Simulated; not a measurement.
## Ba, response to strain

Take Ba in the bcc (W type) structure (space group Im-3m, No. 229; a = 4.8832 Å; relaxed with 0.1 eV smearing) as the base. Axes: x, y, z lie along the cube axes.

Strains are applied to the cell and any free atomic positions relax.

Computed with PBEsol (PAW; 420 eV plane waves; spin-orbit coupling left out).

Notes on the quantities. energy relative to the base: free energy F.

```
variant                         pressure  energy relative to the base  volume per atom
------------------------------  --------  ---------------------------  ---------------
base                             0.0 GPa                   0 meV/atom         58.22 Å³
isotropic strain −5.22 %               ?                 +44 meV/atom         49.57 Å³
isotropic strain +0.99 %               ?                            ?         59.97 Å³
uniaxial strain ε_yy = −1.96 %   0.2 GPa                +0.9 meV/atom         57.08 Å³
tensor shear ε_xy = −0.71 %      0.0 GPa                +0.4 meV/atom         58.22 Å³
tensor shear ε_xy = +0.97 %      0.0 GPa                            ?         58.22 Å³
```

### Question
Complete the table.

### Answer

- isotropic strain −5.22 %, pressure: 1.8 GPa
- isotropic strain +0.99 %, pressure: -0.3 GPa
- isotropic strain +0.99 %, energy relative to the base: +1.4 meV/atom
- tensor shear ε_xy = +0.97 %, energy relative to the base: +0.8 meV/atom

Whether these cells are dynamically stable was not tested. The base started in Cmcm and relaxed to Im-3m at this level.
